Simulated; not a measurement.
## Li₂O₂ (P6₃/mmc, No. 194): properties by level of theory

```csv
level (code),lattice parameter a (Å),lattice parameter c (Å),enthalpy of formation (eV/atom)
PBEsol,3.123,7.565,-1.452
PBE-D3(BJ),…,…,-1.521
r²SCAN,…,…,-1.528
```

Task: Some entries are withheld; supply them.

Result: 
- PBE-D3(BJ), lattice parameter a (Å): 3.107
- PBE-D3(BJ), lattice parameter c (Å): 7.535
- r²SCAN, lattice parameter a (Å): 3.112
- r²SCAN, lattice parameter c (Å): 7.594

Caveats: the relaxation could not lower the start's symmetry, so the cell can be a saddle point above a distorted one (PBEsol, PBE-D3(BJ), r²SCAN). The program's density-functional and Hartree–Fock values are scalar-relativistic unless marked +SOC, with PAW data made under PBE.

The computed numbers hold no vibrational or temperature effects.
